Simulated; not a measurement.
Consider WSe₂ in the 2H-MoS2 type structure (space group P6_3/mmc, No. 194; a = 3.279 Å, c = 12.786 Å; layered, stacked along the Cartesian z axis).

(Cell as relaxed with PBE-D3(BJ).)

Levels (PAW): PBE-D3(BJ) (420 eV, without spin-orbit coupling); r2SCAN+rVV10 (500 eV, no SOC).

Each level relaxes its own structure.

| base | PBE-D3(BJ) | r2SCAN+rVV10 |
|---|---|---|
| volume per atom | 19.84 Å³ | 20.67 Å³ |
| lattice parameter a | 3.279 Å | 3.300 Å |
| band gap | 0.87 eV | 1.12 eV |

It is then changed as follows: a negative pressure, −1 GPa.

| quantity | PBE-D3(BJ) | r2SCAN+rVV10 |
|---|---|---|
| gap character | indirect, Γ → K–Γ (47 % along) | ? |
| volume per atom | 20.31 Å³ | ? |
| hole mass | 1.2 mₑ along c, 0.78 mₑ across (at Γ) | ? |

Q: Predict the r2SCAN+rVV10 column.

A: 
- gap character, r2SCAN+rVV10: indirect, Γ → about midway between K and Γ, at k = (0.182, 0.182, 0) in the run's primitive reciprocal basis
- volume per atom, r2SCAN+rVV10: 21.35 Å³
- hole mass, r2SCAN+rVV10: 0.89 mₑ (at Γ)

They agree on the gap character: both put the conduction-band minimum in the same valley between K and Γ, and the small shift in its position comes from the k-points sampled. PBE-D3(BJ)'s volume per atom lies 1.034 Å³ below r2SCAN+rVV10's (4.8 %). Neither level is exact; r2SCAN+rVV10 is the comparison here, not a measurement.

With W present, leaving out spin-orbit coupling can change the band edges. Load acts through the strain it causes; cell and atoms are relaxed under it. Effective masses come from finite differences of ±0.01 Å⁻¹. No phonon test of stability was made.
